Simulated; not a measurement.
SiC: energy against strain

SiC (zinc blende, F-43m, 10.502 Å³/atom at rest, cube axes along x, y and z) under a strain ε along a cube axis (axis z), the other axes held. PBE in a plane-wave DFT program (PAW, default set), 420 eV, 13×13×13 Γ-centred mesh, Fermi-Dirac smearing 0.05 eV; ions are relaxed within the symmetry of each cell.

Here s stands for strain and y for E less E0.

```csv
strain (%),E less E0 (meV/atom)
-3.00,?
-1.50,2.84
-1.00,1.26
-0.50,0.31
0.00,0.00
0.50,0.31
1.00,1.25
1.50,2.81
```

The 7 complete rows are fitted with a parabola, y against s. Least squares gives y = -0.002 - 0.0079·s + 1.2567·s². Residuals (row less fit): 0.003, -0.003, -0.006, 0.002, 0.002, 0.003, -0.004; standard error 0.005 (degrees of freedom: 4). Twice the quadratic coefficient over the volume, 2 × 1.2567 meV × 10⁴ × 0.1602 / 10.502 Å³, is the elastic constant C11 = 383 ± 0.6 GPa.

**Question.** Estimate the missing y (s = -3.00); what did the run itself give?

**Answer.** y = -0.002 - 0.0079 × (-3.0) + 1.2567 × (-3.0)² = 11.332 meV/atom. The calculation gives 11.43 meV/atom, 0.098 meV/atom above the prediction (0.9 % of the range of y in the table). The row lies outside the fitted rows, so this is an extrapolation. The fitted rows scatter only by rounding.

One order more, fitted to all 13 runs of the series, follows each within 0.01, so the miss is the next term of a smooth law. Rows are the converged runs of the series near zero and its far end; series whose fitted rows scatter by over a few per cent of the range, as at a crossing or softening among them, aren't shown in this form. Most that stay on the fit to the last digits aren't either.
